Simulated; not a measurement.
Input:

End structure of the (10-10) surface of wurtzite BeO in its 1x1 cell (cut with top plane Be + O, bottom plane Be + O), outermost plane spacing 0.78 Å in the ideal cut:

```xyz
24
Lattice="2.7118 0.0000 0.0000 0.0000 4.4045 0.0000 0.0000 0.0000 29.0000" Properties=species:S:1:pos:R:3 pbc="T T T"
Be     1.3559     4.5431     8.5066
O      1.3559     1.6264     8.2765
Be     0.0000     2.1794     8.9043
O      0.0000     3.8551     8.9764
Be     0.0000     4.4075    10.6277
O      0.0000     1.6460    10.5980
Be     1.3559     2.1759    11.3531
O      1.3559     3.8512    11.3628
Be     1.3559     4.3929    12.9416
O      1.3559     1.6486    12.9381
Be     0.0000     2.1860    13.7140
O      0.0000     3.8514    13.7149
Be     0.0000     4.3882    15.2860
O      0.0000     1.6491    15.2851
Be     1.3559     2.1906    16.0584
O      1.3559     3.8508    16.0619
Be     1.3559     4.3781    17.6469
O      1.3559     1.6490    17.6372
Be     0.0000     2.2052    18.3723
O      0.0000     3.8483    18.4020
Be     0.0000     4.3816    20.0957
O      0.0000     1.6529    20.0236
Be     1.3559     2.3409    20.4934
O      1.3559     3.8286    20.7235
```

Set-up: 24 atoms, Be12O12, 12.5 Å thick at the start; mesh 6x4x1; 0.025 eV smearing; dipole correction on; single point; on the structure that PBE left under its start's symmetry; no spin, no spin-orbit, no U.

### Question
What is the computed highest filled level below the top vacuum level (HSE06, at the PBE geometry)?

### Answer
8.20 eV

### Question
Predict the electron affinity (the ionisation potential less the bulk band gap) from HSE06, at the PBE geometry.

### Answer
-0.88 eV

### Question
Give the surface energy (mean of both faces) at the level HSE06, at the PBE geometry.

### Answer
1.39 J/m^2

### Question
What ionisation potential (bulk valence edge below the top vacuum level) does HSE06, at the PBE geometry give?

### Answer
8.43 eV
